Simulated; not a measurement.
**A computed series for Ta: response to strain**

Base system: Ta in the bcc (W type) structure (space group Im-3m, No. 229; relaxed with 0.1 eV smearing).

```
CELL_PARAMETERS angstrom
     -1.66023     1.66023     1.66023
      1.66023    -1.66023     1.66023
      1.66023     1.66023    -1.66023
ATOMIC_POSITIONS crystal
  Ta 0.00000 0.00000 0.00000
```

Cartesian axes are those of the cell as printed.

Strains are applied to the cell and any free atomic positions relax; under biaxial strain the out-of-plane vector relaxes too.

Method: PBE/PAW, no SOC.

Notes on the quantities. energy relative to the base: free energy F.

| biaxial strain, plane normal [001], relaxed out of plane (%) | energy relative to the base (meV/atom) |
|---|---|
| -3 | 25.2 |
| -2.5 | ? |
| -2 | 11.0 |
| -1.5 | 6.1 |
| -1 | 2.7 |
| -0.5 | 0.7 |
| 0 | 0.0 |

**Question.** Fit ΔE = Aε² + Bε³ (ε in %) to the rows shown and predict the withheld row.

**Answer.** Least squares on the printed values gives A = 2.64 and B = -0.053 meV/atom (largest residual 0.0 meV/atom); this predicts 17.3 meV/atom, and the run gives 17.4 meV/atom, in agreement.

No phonon test of stability was made. All final runs are without spin polarisation.
